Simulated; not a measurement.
Base system: HgS in the zinc blende structure (space group F-43m, No. 216; a = 5.876 Å). Axes: x, y, z lie along the cube axes.

Method: plane-wave PAW DFT at the PBEsol level (unnamed code 420 eV), spin-orbit coupling left out.

Base values:

```
Item                            Result
-----------------------------  -------
Pressure                       0.0 GPa
Shortest interatomic distance  2.544 Å
```

Perturbation: the cell is stretched by 0.50 % along z with no lateral relaxation; the atoms relax in the strained cell.

Question: What happens to the pressure?

Answer: The pressure (mean of the normal stresses, compression positive) goes from zero to -0.3 GPa.

Question: Predict the new shortest interatomic distance.

Answer: The shortest interatomic distance grows by 0.0042 Å, from 2.544 Å to 2.549 Å.

Question: Predict the new energy relative to the base.

Answer: The energy hardly moves.

The mesh was chosen for an insulator and is coarse for the gapless case. No phonon test of stability was made. The final runs are not spin-polarised.
